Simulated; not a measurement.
Start of a relaxation of Ga(As,Bi) alloy cell Bi3Ga8As5 (zinc blende start), prepared with a machine-learned potential:

```
CELL_PARAMETERS angstrom
     -0.02019     6.00773     6.00773
      5.98754     0.00000     5.98754
      5.98754     5.98754     0.00000
ATOMIC_POSITIONS crystal
  Ga 0.97767 0.98035 0.02099
  Ga 0.97108 0.00964 0.50964
  Ga 0.97767 0.52099 0.02099
  Ga 0.97767 0.52099 0.48035
  Ga 0.52859 0.98919 0.99303
  Ga 0.52859 0.98919 0.48919
  Ga 0.50673 0.49776 0.99776
  Ga 0.52859 0.49303 0.48919
  Bi 0.13021 0.12628 0.11723
  Bi 0.13021 0.12628 0.62628
  As 0.13493 0.62169 0.12169
  Bi 0.13021 0.61723 0.62628
  As 0.62043 0.12883 0.12537
  As 0.61656 0.12781 0.62781
  As 0.62043 0.62537 0.12537
  As 0.62043 0.62537 0.62883
```

Computed with PBE (plane waves to 420 eV, PAW). No spin–orbit coupling. Its k-point mesh 4×4×4, Fermi–Dirac width 0.01 eV.

Held fixed: nothing of the cell; free forces relaxed under 0.03 eV/Å.

**Question.** What does it relax into, and how much energy is released?

**Answer.** The energy falls by 0.166 eV, and the end has space group R3m, which the start had and the run cannot lower.

```
CELL_PARAMETERS angstrom
     -0.01460     6.02625     6.02625
      6.01165     0.00000     6.01165
      6.01165     6.01165     0.00000
ATOMIC_POSITIONS crystal
  Ga 0.98502 0.98605 0.01447
  Ga 0.97527 0.00824 0.50824
  Ga 0.98502 0.51447 0.01447
  Ga 0.98502 0.51447 0.48605
  Ga 0.51982 0.99260 0.99498
  Ga 0.51982 0.99260 0.49260
  Ga 0.50597 0.49801 0.99801
  Ga 0.51982 0.49498 0.49260
  Bi 0.12647 0.12504 0.12346
  Bi 0.12647 0.12504 0.62504
  As 0.12584 0.62472 0.12472
  Bi 0.12647 0.62346 0.62504
  As 0.62569 0.12298 0.12567
  As 0.62195 0.12602 0.62602
  As 0.62569 0.62567 0.12567
  As 0.62569 0.62567 0.62298
```
